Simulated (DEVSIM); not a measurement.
System: isotype n-n heterojunction Al0.25Ga0.75N/GaN, at 350 K.

Layer 1 from the left is Al0.25Ga0.75N, thickness (μm) 0.530, Nd (cm⁻³) 4.5e17, τn (s) 8.3e-10, τp (s) 8.3e-10. Layer 2 from the left is GaN, thickness (μm) 0.350, Nd (cm⁻³) 3.2e16, τn (s) 8.3e-10, τp (s) 8.3e-10.

Left contact: ohmic. Right contact: ohmic. Voltage is applied to the left contact. Recombination: SRH at mid-gap, Auger. Mobility is μmin + (μ − μmin)/(1 + (N/Nref)^α).

This is a model device: material constants are rounded textbook-type values typed into the input, and sizes, dopings and lifetimes were drawn at random. Values at 300 K; Nc and Nv go as T^1.5, mobilities as T to minus their exponent, the gap by Varshni's rule with the affinity fixed.

Al0.25Ga0.75N: gap (eV) 3.91, affinity (eV) 3.764, permittivity 9.35, Nc (cm⁻³) 2.3e18, Nv (cm⁻³) 4.6e19, μn (cm²/Vs) 525, μp (cm²/Vs) 30, μn,min 55, μp,min 3, Nref,n 2e17, Nref,p 3e17, αn 1, αp 2, T exponent of μn 1.5, T exponent of μp 2, Cn (cm⁶/s) 1e-30, Cp (cm⁶/s) 1e-30, Varshni α (eV/K) 0.00091, Varshni β (K) 830. GaN: gap (eV) 3.43, affinity (eV) 4.1, permittivity 9.5, Nc (cm⁻³) 2.3e18, Nv (cm⁻³) 4.6e19, μn (cm²/Vs) 1200, μp (cm²/Vs) 100, μn,min 55, μp,min 3, Nref,n 2e17, Nref,p 3e17, αn 1, αp 2, T exponent of μn 1.5, T exponent of μp 2, Cn (cm⁶/s) 1e-30, Cp (cm⁶/s) 1e-30, Varshni α (eV/K) 0.00091, Varshni β (K) 830.

DEVSIM, 1D drift-diffusion, Boltzmann statistics, complete ionisation; no tunnelling, impact ionisation, image-force lowering or self-heating. Band offsets follow the typed affinities; no thermionic-emission limit at abrupt steps, no polarisation charge.

Problem. What does the simulation give for the potential step across the device at zero bias?

Solution. potential step across the device at zero bias 0.416 V.
